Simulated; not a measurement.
Start of a relaxation of (InP)4/(InAs)4 wurtzite (10-10) superlattice on InP (InP and InAs held in this type, which need not be the stable form):

```
CELL_PARAMETERS angstrom
      4.20770     0.00000     0.00000
      0.00000     6.90156     0.00000
      0.00000     0.00000    30.09094
ATOMIC_POSITIONS crystal
  In 0.00000 0.00000 0.00000
  P  0.00000 0.37600 0.00000
  In 0.50000 0.50000 0.04035
  P  0.50000 0.87600 0.04035
  In 0.50000 0.00000 0.12106
  P  0.50000 0.37600 0.12106
  In 0.00000 0.50000 0.16141
  P  0.00000 0.87600 0.16141
  In 0.00000 0.00000 0.24212
  P  0.00000 0.37600 0.24212
  In 0.50000 0.50000 0.28247
  P  0.50000 0.87600 0.28247
  In 0.50000 0.00000 0.36318
  P  0.50000 0.37600 0.36318
  In 0.00000 0.50000 0.40353
  P  0.00000 0.87600 0.40353
  In 0.00000 0.00000 0.48686
  As 0.00000 0.37600 0.48686
  In 0.50000 0.50000 0.52984
  As 0.50000 0.87600 0.52984
  In 0.50000 0.00000 0.61580
  As 0.50000 0.37600 0.61580
  In 0.00000 0.50000 0.65878
  As 0.00000 0.87600 0.65878
  In 0.00000 0.00000 0.74475
  As 0.00000 0.37600 0.74475
  In 0.50000 0.50000 0.78773
  As 0.50000 0.87600 0.78773
  In 0.50000 0.00000 0.87369
  As 0.50000 0.37600 0.87369
  In 0.00000 0.50000 0.91667
  As 0.00000 0.87600 0.91667
```

Method: PBE (plane waves to 420 eV, PAW). Scalar-relativistic, without spin–orbit coupling. Its k-point mesh 7×5×1, Fermi–Dirac width 0.01 eV.

Held fixed: cell quantities a, b, angles; free forces relaxed under 0.02 eV/Å.

### Question
What does it relax into, and how much energy is released?

### Answer
The energy falls by 0.159 eV, and the end has space group Pmc2_1, which the start had and the run cannot lower.

```
CELL_PARAMETERS angstrom
      4.20770     0.00000     0.00000
      0.00000     6.90156     0.00000
      0.00000     0.00000    30.12303
ATOMIC_POSITIONS crystal
  In 0.00000 0.00561 0.00129
  P  0.00000 0.37848 0.99933
  In 0.50000 0.50385 0.03982
  P  0.50000 0.87828 0.04103
  In 0.50000 0.00346 0.12163
  P  0.50000 0.37826 0.12053
  In 0.00000 0.50333 0.16099
  P  0.00000 0.87812 0.16189
  In 0.00000 0.00333 0.24254
  P  0.00000 0.37812 0.24164
  In 0.50000 0.50346 0.28190
  P  0.50000 0.87826 0.28300
  In 0.50000 0.00385 0.36371
  P  0.50000 0.37828 0.36250
  In 0.00000 0.50561 0.40224
  P  0.00000 0.87848 0.40420
  In 0.00000 0.99227 0.48578
  As 0.00000 0.37436 0.48528
  In 0.50000 0.49485 0.52994
  As 0.50000 0.87565 0.53143
  In 0.50000 0.99501 0.61553
  As 0.50000 0.37544 0.61389
  In 0.00000 0.49530 0.65880
  As 0.00000 0.87571 0.66068
  In 0.00000 0.99530 0.74473
  As 0.00000 0.37571 0.74285
  In 0.50000 0.49501 0.78800
  As 0.50000 0.87544 0.78964
  In 0.50000 0.99485 0.87359
  As 0.50000 0.37565 0.87209
  In 0.00000 0.49227 0.91775
  As 0.00000 0.87436 0.91825
```
